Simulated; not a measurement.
# The (310) surface of fcc Pt in its 1x1 cell, outermost plane spacing 0.63 Å in the ideal cut

Computed with PBE (plane waves to 420 eV, PAW).

Slab: 17 atoms, 10.0 Å thick at the start (thin: gaps and levels are the slab's own); k 10x6x1, smearing 0.1 eV, dipole-corrected; all atoms relaxed; start symmetry kept, larger cells not searched; no spin, no spin-orbit, no U.

```yaml
surface energy (mean of both faces): 1.91 J/m²
surface_energy_before_relaxation: 2.06 J/m²
work_function_of_the_top_face: 5.44 eV
energy_released_by_relaxation: 0.48 eV
cost: very roughly 19 core-minutes
```
